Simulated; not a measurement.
Worked example: self-consistent single point of CdPt₃ (Cmmm, 4 atoms in the cell) in the unnamed code.

Method of the run: LDA (PW92), PAW files made with PBE (plane waves; the unnamed code).

```xyz
4
Lattice="2.8857 -3.9310 0.0000 2.8857 3.9310 0.0000 0.0000 0.0000 2.8347" Properties=species:S:1:pos:R:3 pbc="T T T"
Cd     0.0000     0.0000     0.0000
Pt     2.8857     0.0000     0.0000
Pt     1.4429     1.9655     1.4173
Pt     1.4429    -1.9655     1.4173
```

Reference input (self-consistent single point, DFT, PBEsol, plane waves, PAW files made with PBE): kpoints.mp_grid.grid = 5 5 8; hamiltonian.xc = pbesol; hamiltonian.pseudopotentials = {kind: paw} (the program's default PAW files); scf.occupations.method = fermi_dirac; scf.occupations.width = 0.0037 Ry. This run's input differs from it in these lines:

Unnamed-code input:
```diff
@@ -14,3 +14,3 @@
 hamiltonian:
-  xc: pbesol
+  xc: lda
   pseudopotentials: { paw: { folder: ./paw }, kind: paw }
```

Output (repeated stretches shortened):

```
SCF iter   1: F=—  HF=-44861.641932 eV  |F-HF|=—  |Δ(HF+E_count)|=         —  Δρ=1.33e-1  dr2=1.71e1  ethr=3.10e-3  ⟨swp⟩=6.2  Hψ=6877  notcnv=0  defer=8
all-band conjugate gradients solve this SCF's bands
preconditioner: auto → Kerker (q_TF=auto, 2.793 Å⁻¹)
SCF iter   2: F=—  HF=-44858.638501 eV  |F-HF|=—  |Δ(HF+E_count)|=    3.00e0  Δρ=6.31e-2  dr2=4.69e0  ethr=3.10e-3  ⟨swp⟩=2.2  Hψ=3641  notcnv=0  defer=70
   [... lines left out ...]
SCF iter   6: F=—  HF=-44857.555153 eV  |F-HF|=—  |Δ(HF+E_count)|=   1.11e-3  Δρ=3.41e-4  dr2=9.06e-5  ethr=5.27e-6  ⟨swp⟩=2.1  Hψ=2601  notcnv=0  defer=79
SCF iter   7: F=—  HF=-44857.555137 eV  |F-HF|=—  |Δ(HF+E_count)|=   1.53e-5  Δρ=8.71e-5  dr2=3.73e-6  ethr=1.22e-7  ⟨swp⟩=2.2  Hψ=3102  notcnv=0  defer=79
SCF iter   8: F=—  HF=-44857.555137 eV  |F-HF|=—  |Δ(HF+E_count)|=   4.60e-7  Δρ=1.79e-5  dr2=1.88e-7  ethr=5.04e-9  ⟨swp⟩=2.6  Hψ=3187  notcnv=0  defer=79
SCF iter   9: F=-44857.555137 eV  HF=-44857.555137 eV  |F-HF|=6.65e-9  |Δ(HF+E_count)|=   2.46e-8  Δρ=4.17e-6  dr2=1.29e-8  ethr=1.35e-10  ⟨swp⟩=10.0  Hψ=8064  notcnv=0
SCF 1 converged in 9 iterations: F = -44857.555137 eV  dr2 = 1.29e-8
Free energy (F): -44857.555137 eV
Internal energy: -44857.536770 eV  (E = F + TS)
E sigma→0 (E₀):  -44857.545954 eV
Entropy (-TS):   -0.018367 eV (-4.592 meV/atom)
Fermi energy:    20.660695 eV
--- Forces (eV/Å), atoms counted from 1 ---
  atom   1  Cd     0.00000000     0.00000000     0.00000000
   [... zero for the other atoms too ...]
--- Stress (GPa, compression-positive) ---
      -11.152246      -0.000000       0.000000
       -0.000000     -10.448013      -0.000000
       -0.000000      -0.000000      -9.495409
  P = ⅓ Tr σ = -10.3652 GPa (-103.652 kbar)
  The stress holds the Pulay correction. Without it, at fixed plane waves, as pw.x and ABINIT print it: P = -10.4046 GPa
```

The run converged in 9 iterations. Against the reference run the pressure goes from -5.38 to -10.37 GPa.

The starting cell comes from a database of computed structures (which also holds hypothetical and non-ambient phases and stackings), without a prior relaxation at this level. Spin polarisation is off. With a pressure of about -10 GPa the cell is away from its equilibrium volume at this level. The unnamed code's pressure includes its estimate of the finite-basis (Pulay) stress.
